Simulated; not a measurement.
We look at the reaction energy. Reaction: Sn (white tin) + Sn(BN)8 (C2/m) → 2 Sn(BN)4 (Amm2). A negative value means that the right-hand side lies lower.

Sn(BN)4 (Amm2), 18 atoms in the cell; this is a structure built by hand that this text hasn't matched to a measured one; metallic (partly filled levels) with PBE, k-point mesh 8×8×4 on the run's own vectors.
```yaml
crystal:
  lattice:
    - [0.00000, 2.49595, 4.32313]
    - [0.00000, 2.49595, -4.32313]
    - [-13.00989, 0.00000, 0.00000]
  atoms:
    - { symbol: B, position: [0.99736, 0.00264, 0.00000] }
    - { symbol: N, position: [0.66346, 0.83650, 0.00000] }
    - { symbol: N, position: [0.99767, 0.00233, 0.50000] }
    - { symbol: B, position: [0.66361, 0.83460, 0.50000] }
    - { symbol: B, position: [0.49691, 0.50309, 0.00000] }
    - { symbol: N, position: [0.16350, 0.33654, 0.00000] }
    - { symbol: N, position: [0.49771, 0.50229, 0.50000] }
    - { symbol: B, position: [0.16540, 0.33639, 0.50000] }
    - { symbol: B, position: [0.49586, 0.00291, 0.00000] }
    - { symbol: N, position: [0.16351, 0.83649, 0.00000] }
    - { symbol: N, position: [0.49759, 0.00229, 0.50000] }
    - { symbol: B, position: [0.16445, 0.83555, 0.50000] }
    - { symbol: B, position: [0.99709, 0.50414, 0.00000] }
    - { symbol: N, position: [0.66342, 0.33658, 0.00000] }
    - { symbol: N, position: [0.99771, 0.50241, 0.50000] }
    - { symbol: B, position: [0.66389, 0.33611, 0.50000] }
    - { symbol: Sn, position: [0.84819, 0.15181, 0.25000] }
    - { symbol: Sn, position: [0.84819, 0.15181, 0.75000] }
```

Sn (white tin, I4₁/amd), 2 atoms in the cell, k-point mesh 22×22×22 on the run's own vectors. Conventional cell: a = 5.863 Å, b = 5.863 Å, c = 3.168 Å, α = 90.00°, β = 90.00°, γ = 90.00°.

Sn(BN)8 (C2/m), 17 atoms in the cell; this is a structure built by hand that this text hasn't matched to a measured one; metallic (partly filled levels) with PBE, k-point mesh 8×8×4 on the run's own vectors.
```yaml
crystal:
  lattice:
    - [4.33250, -2.50137, 0.00213]
    - [-4.33250, -2.50137, -0.00213]
    - [-0.00392, 0.00000, -9.84056]
  atoms:
    - { symbol: B, position: [0.00007, 0.99993, 0.96065] }
    - { symbol: N, position: [0.66638, 0.83341, 0.96068] }
    - { symbol: N, position: [0.99945, 0.00055, 0.62201] }
    - { symbol: B, position: [0.66576, 0.83338, 0.62206] }
    - { symbol: B, position: [0.49978, 0.50022, 0.96045] }
    - { symbol: N, position: [0.16659, 0.33362, 0.96068] }
    - { symbol: N, position: [0.49939, 0.50061, 0.62386] }
    - { symbol: B, position: [0.16662, 0.33424, 0.62206] }
    - { symbol: B, position: [0.49922, 0.99992, 0.96065] }
    - { symbol: N, position: [0.16645, 0.83355, 0.95885] }
    - { symbol: N, position: [0.49924, 0.00055, 0.62203] }
    - { symbol: B, position: [0.16605, 0.83395, 0.62225] }
    - { symbol: B, position: [0.00008, 0.50078, 0.96065] }
    - { symbol: N, position: [0.66638, 0.33362, 0.96070] }
    - { symbol: N, position: [0.99945, 0.50076, 0.62203] }
    - { symbol: B, position: [0.66577, 0.33423, 0.62206] }
    - { symbol: Sn, position: [0.83273, 0.16727, 0.29133] }
```

All numbers come from an electronic-structure code, plane waves with PAW, the program's default PAW set, cutoff 420 eV, 500 eV for r2SCAN. The structures are at rest with PBE+D3(BJ); other levels are single points on them. Neutral cells; Fermi-Dirac smearing of at most 0.10 eV in the solids, energies taken to zero width. The lattices are those relaxed with PBE+D3(BJ), so at other levels the solids can be strained, which adds to the spread. Larger cells are relaxed on a coarser mesh till forces fall under 0.03 eV/Å, which some starts already meet. A dispersion term (D3(BJ), or D4 for r2SCAN) was computed beside these levels and is taken off wherever the name lacks it. Static lattices, no vibrational contributions. The structures are the rest points that the relaxations reached, not proven lowest. Spin-orbit coupling is left out. No starting magnetic moments were set, so a magnetic state of the widely spaced tin atoms between the BN layers could lie lower and shift the reaction energy.

### Question
What is the computed value (PBE+D3(BJ))?

### Answer
2.66 eV, for Sn (white tin) + Sn(BN)8 (C2/m) → 2 Sn(BN)4 (Amm2).

### Question
How does the value move with the functional?

### Answer
```csv
Level,value (eV),less PBE+D3(BJ)
PBE,2.49,-0.17
r2SCAN+D4,2.90,0.24
```

The levels shown span 0.41 eV, from PBE (2.49) to r2SCAN+D4 (2.90).
